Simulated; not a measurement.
Reference: Mo (Pm-3m), PBEsol, rigid bands (plane waves, PAW, scalar-relativistic); axes and stresses refer to this cell.

```yaml
crystal:
  lattice:
    - [2.57359, 0.00000, 0.00000]
    - [0.00000, 2.57359, 0.00000]
    - [0.00000, 0.00000, 2.57359]
  atoms:
    - { symbol: Mo, position: [0.00000, 0.00000, 0.00000] }
```

- root-mean-square Fermi velocity: 8.1 ×10⁵ m/s
- density of states at the Fermi level per atom: 1.21 states/eV
- Drude plasma energy: 11.1 eV

### Question
Change: spin-orbit coupling switched on. What happens to root-mean-square Fermi velocity, density of states at the Fermi level per atom, Drude plasma energy?

### Answer
root-mean-square Fermi velocity moves little, to 8.0 ×10⁵ m/s; density of states at the Fermi level per atom moves little, to 1.21 states/eV; Drude plasma energy moves little, to 10.9 eV.

Metals at this level; values at 300 K, both spins, means over directions. As a rough test of the mesh, the Fermi surface's area from every second k point differs by up to 3 %. Spin-orbit coupling is left out unless a row names it. 

Mo (Pm-3m) is not the form stable at room temperature and pressure; it is a metastable, high-pressure, high- or low-temperature or hypothetical form.
